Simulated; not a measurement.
**OH on the 1x1 (101) surface of anatase TiO2 (cut with top plane O), one in a 1x1 cell, started at the site 'top O'**

Host crystal: anatase TiO2, with a band gap (PBE, scalar-relativistic without spin-orbit coupling).

Computed with PBE (plane waves to 420 eV, PAW).

Slab: 20 atoms, 9.4 Å thick at the start under the adsorbate (thin: gaps and levels are the slab's own); k 6x4x1, smearing 0.01 eV, dipole-corrected; 7 atoms held, the rest relaxed; no symmetry held; spin-polarised, ending with about 1.0 μB a cell; orders that need a larger cell were not tried, no spin-orbit, no U, no dispersion correction. At the end it is bonded to Ti. In PBE this state lies 0.05 eV over the lowest of the starts that converged ('hollow O-O-O over O at depth 4.4 Å').

| Property | Value |
|---|---|
| adsorption energy against H2O(g) − ½ H2(g) | 2.34 eV |
| gap of the slab on its k-mesh | 0.46 eV |
| highest filled level below the top vacuum level | 7.31 eV |
| change of the step from the bottom to the top vacuum level, against the clean slab | -0.066 eV |
| energy released by relaxation | 3.53 eV |
| height of the binding atom over the mean of the host atoms within 0.3 Å of the top one | 1.640 bohr |
| magnetic moment of the cell | 1.00 μB |
| nearest host atoms of the binding atom | Ti at 2.09 Å, O at 2.39 Å, O at 2.68 Å |
| largest move of a host atom | 0.26 Å |
| note | in the relaxation the adsorbate left its starting site by 2.8 Å |
| cost | around 60 core-minutes (rough) |

A negative adsorption energy means that the adsorbate is more stable on the surface than in its reference.
